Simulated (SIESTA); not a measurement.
```xyz
5
Lattice="6.2387 0.0000 0.0000 0.0000 8.8228 0.0000 0.0000 0.0000 16.2057" Properties=species:S:1:pos:R:3 pbc="T T T"
Cs     0.0000     5.7318     9.2057
Sn     3.1193     1.3204     9.2057
I      3.1193     7.9375     7.0000
I      3.1193     3.5261     7.0000
I      0.0000     1.3204     9.2057
```

Level of theory: GGA PBE, numerical atomic orbitals TZP, PseudoDojo PBE standard norm-conserving potentials (rewritten from UPF to PSML) run with SIESTA 5.4.2.

The set-up and first iterations of a SIESTA log for the (110) slab of CsSnI3 (cut from a parent of space group no. 221; 5 atoms in the cell):

```
reinit: Reading from file input.fdf

reinit: System Name: CsSnI3
reinit: System Label: siesta

coor:   Atomic-coordinates input format  =     Cartesian coordinates
coor:                                            (in Bohr units)

siesta: Atomic coordinates (Bohr) and species
siesta:      0.00000  10.83145  17.39624  1        1
siesta:      5.89468   2.49512  17.39624  2        2
siesta:      5.89468  14.99962  13.22808  3        3
siesta:      5.89468   6.66328  13.22808  3        4
siesta:      0.00000   2.49512  17.39624  3        5

siesta: System type = slab

initatomlists: Number of atoms, orbitals, and projectors:      5    83   146

siesta: ******************** Simulation parameters ****************************
redata: Spin configuration                          = none
redata: Time-Reversal Symmetry                      = T
redata: Number of Atomic Species                    =        3
   [... lines left out ...]
diag: Use parallel 2D distribution                  =   F
diag: Parallel block-size                           = 64
diag: Parallel distribution                         =     1 x     1
diag: Used triangular part                          = Lower
diag: Absolute tolerance                            =  0.100E-15
diag: Orthogonalization factor                      =  0.100E-05
diag: Memory factor                                 =  1.0000

superc: Internal auxiliary supercell:     5 x     3 x     1  =      15
superc: Number of atoms, orbitals, and projectors:     75   1245   2190

                        Begin FIRE opt. move =      0

superc: Internal auxiliary supercell:     5 x     3 x     1  =      15
superc: Number of atoms, orbitals, and projectors:     75   1245   2190

outcell: Unit cell vectors (Ang):
        6.238660    0.000000    0.000000
        0.000000    8.822798    0.000000
        0.000000    0.000000   16.205693

outcell: Cell vector modules (Ang)   :    6.238660    8.822798   16.205693
outcell: Cell angles (23,13,12) (deg):     90.0000     90.0000     90.0000
outcell: Cell volume (Ang**3)        :    892.0008
new_DM -- step:     1
Initializing Density Matrix...

Attempting to read DM from file... Failed...
DM filled with atomic data:

InitMesh: MESH = 72 x 100 x 192 = 1382400
InitMesh: Mesh cutoff (required, used) =   350.000   355.050 Ry

stepf: Fermi-Dirac step function
        iscf     Eharris(eV)        E_KS(eV)     FreeEng(eV)     dDmax    Ef(eV) dHmax(eV)
   scf:    1    -3837.969951    -3832.896981    -3832.896981  0.812514 -3.357367  6.300527
   scf:    2    -3834.971782    -3834.296303    -3834.296303  0.088305 -3.741252  2.028387
   scf:    3    -3834.506164    -3834.415221    -3834.415221  0.034727 -3.740697  1.116080
   scf:    4    -3834.481945    -3834.454980    -3834.454980  0.038992 -3.669861  0.326052
   scf:    5    -3834.449669    -3834.455146    -3834.455146  0.013055 -3.668432  0.201768
   scf:    6    -3834.459527    -3834.458480    -3834.458480  0.004635 -3.653208  0.025051
   scf:    7    -3834.458517    -3834.458517    -3834.458517  0.001789 -3.642008  0.012473
```

The run relaxes the atoms in a fixed cell with FIRE, for at most 40 steps, until the largest force is below 0.02 eV/Å.

Task: How does the run end?

Result: The relaxation ended unconverged: it reached its limit of 40 steps with a largest force of 0.11 eV/Å, while each SCF cycle shown converged. It gives no final result for the task that was set. The log goes on:

```
   scf:    8    -3834.458527    -3834.458524    -3834.458524  0.000640 -3.641270  0.004232
   scf:    9    -3834.458527    -3834.458526    -3834.458526  0.000271 -3.641088  0.001761
   scf:   10    -3834.458526    -3834.458526    -3834.458526  0.000087 -3.640363  0.000733
SCF Convergence by DM+H criterion
max |DM_out - DM_in|         :     0.0000871226
max |H_out - H_in|      (eV) :     0.0007334517
SCF cycle converged after 10 iterations

Using DM_out to compute the final energy and forces

siesta: E_KS(eV) =            -3834.4585

siesta: E_KS - E_eggbox =     -3834.4585

siesta: Atomic forces (eV/Ang):
     1   -0.000000   -0.000006   -0.601730
     2   -0.000000    0.000046   -1.500166
     3   -0.000000    0.430969    1.025988
     4   -0.000000   -0.431064    1.026069
     5   -0.000000   -0.000015    0.050177
   Tot   -0.000000   -0.000070    0.000339
   Max    1.500166
   Res    0.582644    sqrt( Sum f_i^2 / 3N )
   Max    1.500166    constrained

Stress tensor Voigt[x,y,z,yz,xz,xy] (kbar):       -2.24        7.97        8.26       -0.00        0.00        0.00
(Free)E + p*V (eV/cell)    -3837.0567
Target enthalpy (eV/cell)    -3834.4585
FIRE: No of elements:     15

                        Begin FIRE opt. move =     40
   [... lines left out ...]
outcell: Cell volume (Ang**3)        :    892.0008
        iscf     Eharris(eV)        E_KS(eV)     FreeEng(eV)     dDmax    Ef(eV) dHmax(eV)
siesta: FreeEng =     -3835.248798
   [... lines left out ...]
siesta:    -0.000000   -0.000000    0.000028

siesta: Cell volume =        892.000836 Ang**3

siesta: Pressure (static):
siesta:                Solid            Molecule  Units
siesta:          -0.00001321         -0.00001390  Ry/Bohr**3
siesta:          -0.00121281         -0.00127644  eV/Ang**3
siesta:          -1.94314003         -2.04508952  kBar

siesta: Electric dipole (a.u.)  =    0.000000    0.000000    0.306695
siesta: Electric dipole (Debye) =    0.000000    0.000000    0.779542
```

The starting cell has typed, rounded lattice constants, without a prior relaxation at this level. The slab is cut from that crystal, and its faces start unrelaxed. Its lattice was rescaled by up to half a per cent. Values carry the incompleteness of an atom-centred basis.

The run was DFT, GGA PBE, numerical atomic orbitals TZP, PseudoDojo PBE standard norm-conserving potentials (rewritten from UPF to PSML). Main settings of its input:

| setting | value |
|---|---|
| XC.functional | GGA |
| XC.authors | PBE |
| potentials | PseudoDojo PBE standard |
| PAO.BasisSize | TZP |
| PAO.EnergyShift | 0.01 Ry |
| MeshCutoff | 350 Ry |
| kgrid.MonkhorstPack | 2 2 1 |
| OccupationFunction | FD |
| ElectronicTemperature | 0.05 eV |
| MaxSCFIterations | 150 |
| SCF.Mixer.Method | Broyden |
| SCF.Mixer.Weight | 0.25 |
